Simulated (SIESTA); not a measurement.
SIESTA run on a (100) slab of HfN (cut from a parent of space group no. 225; 8 atoms in the cell): self-consistent single point.

Method of the run: GGA PBEsol, numerical atomic orbitals DZP, PseudoDojo PBEsol standard norm-conserving potentials (rewritten from UPF to PSML) (SIESTA).

The change in words: vacuum of 5 angstrom (first run: 14 Å). Reference geometry:
```
CELL_PARAMETERS angstrom
      3.18014     0.00000     0.00000
     -3.18014     3.18014     0.00000
      0.00000     0.00000    20.74601
ATOMIC_POSITIONS crystal
  Hf 0.00000 0.00000 0.44581
  Hf 0.00000 0.50000 0.33741
  Hf 0.00000 0.00000 0.66259
  Hf 0.00000 0.50000 0.55420
  N  0.00000 0.00000 0.33741
  N  0.00000 0.50000 0.44581
  N  0.00000 0.00000 0.55420
  N  0.00000 0.50000 0.66259
```

Reference input (self-consistent single point, DFT, GGA PBEsol, numerical atomic orbitals DZP, PseudoDojo PBEsol standard norm-conserving potentials (rewritten from UPF to PSML)): XC.functional = GGA; XC.authors = PBEsol; potentials = PseudoDojo PBEsol standard; PAO.BasisSize = DZP; PAO.EnergyShift = 0.01 Ry; MeshCutoff = 350 Ry; kgrid.MonkhorstPack = 7 7 1; OccupationFunction = FD; ElectronicTemperature = 100 meV; MaxSCFIterations = 150; SCF.Mixer.Method = Broyden; SCF.Mixer.Weight = 0.2. This run's input differs from it in these lines:

```diff
@@ -14,3 +14,3 @@
     -3.180142000    3.180142000    0.000000000
-     0.000000000    0.000000000   20.746011000
+     0.000000000    0.000000000   11.746022000
 %endblock LatticeVectors
@@ -18,10 +18,10 @@
 %block AtomicCoordinatesAndAtomicSpecies
-     0.000000000    0.000000000   17.477541994  1
-    -3.004798709    3.004798709   13.228072584  1
-     0.000000000    0.000000000   25.976206385  1
-    -3.004798709    3.004798709   21.726972200  1
-     0.000000000    0.000000000   13.228072584  2
-    -3.004798709    3.004798709   17.477541994  2
-     0.000000000    0.000000000   21.726972200  2
-    -3.004798709    3.004798709   25.976206385  2
+     0.000000000    0.000000000    8.973774596  1
+     3.004798709    3.004798709    4.724314991  1
+     0.000000000    0.000000000   17.472449643  1
+     3.004798709    3.004798709   13.223212005  1
+     0.000000000    0.000000000    4.724314991  2
+     3.004798709    3.004798709    8.973774596  2
+     0.000000000    0.000000000   13.223212005  2
+     3.004798709    3.004798709   17.472449643  2
 %endblock AtomicCoordinatesAndAtomicSpecies
```

Output, abridged:

```
        iscf     Eharris(eV)        E_KS(eV)     FreeEng(eV)     dDmax    Ef(eV) dHmax(eV)
   scf:    1    -7209.996662    -7254.173151    -7254.249956  1.739132 -2.486732 10.223548
   scf:    2    -7274.700880    -7267.907838    -7268.004504  0.208837 -2.592284  7.209573
   scf:    3    -7267.706596    -7269.507705    -7269.585898  0.190488 -2.648075  4.925644
   scf:    4    -7271.138212    -7270.876277    -7270.969281  0.092458 -2.727570  1.170139
   scf:    5    -7270.987829    -7270.948234    -7271.044084  0.050468 -2.826712  0.903051
   [... 6 lines left out ...]
   scf:   12    -7270.980904    -7270.980898    -7271.076526  0.000177 -2.900592  0.002210
   scf:   13    -7270.980900    -7270.980899    -7271.076527  0.000109 -2.900931  0.001504
   scf:   14    -7270.980901    -7270.980900    -7271.076527  0.000052 -2.901123  0.001190
   scf:   15    -7270.980902    -7270.980901    -7271.076527  0.000055 -2.901296  0.000764
SCF Convergence by DM+H criterion
max |DM_out - DM_in|         :     0.0000551889
max |H_out - H_in|      (eV) :     0.0007641309
SCF cycle converged after 15 iterations

Using DM_out to compute the final energy and forces

siesta: E_KS(eV) =            -7270.9809

siesta: E_KS - E_eggbox =     -7270.9809

siesta: Atomic forces (eV/Ang):
     1    0.000000    0.000000    0.036269
     2   -0.000000    0.000000    0.447160
     3    0.000000    0.000000   -0.446368
     4   -0.000000    0.000000   -0.037309
     5    0.000000    0.000000   -0.491350
     6   -0.000000   -0.000000   -0.915031
     7   -0.000000   -0.000000    0.914691
     8   -0.000000   -0.000000    0.492113
   Tot   -0.000000   -0.000000    0.000174
   Max    0.915031
   Res    0.326563    sqrt( Sum f_i^2 / 3N )
   Max    0.915031    constrained

   [... lines left out ...]
siesta: FreeEng =     -7271.076527
   [... lines left out ...]
siesta:     0.049253    0.000186    0.000000
siesta:     0.000186    0.049506    0.000000
siesta:     0.000000    0.000000    0.017811

siesta: Cell volume =        118.791081 Ang**3

siesta: Pressure (static):
siesta:                Solid            Molecule  Units
siesta:          -0.00042320         -0.00049282  Ry/Bohr**3
siesta:          -0.03885661         -0.04524845  eV/Ang**3
siesta:         -62.25515808        -72.49600674  kBar
```

The run converged in 15 iterations. Against the reference run the free energy falls by 44.4 meV/atom and the largest force goes from 1.629 to 0.915 eV/Å.

The starting cell has typed, rounded lattice constants, without a prior relaxation at this level. The slab is cut from that crystal, and its faces are unrelaxed. Its lattice was rescaled by up to half a per cent. Spin polarisation is off, though cut faces can carry moments; the slab shows no gap. Values carry the incompleteness of an atom-centred basis: across 5 Å of vacuum the orbitals of facing surfaces can overlap and lend each other basis functions, so the fall in energy and the change in forces can't be read as a true interaction between slabs alone.

Cost on one core of a shared machine: roughly 2 min.
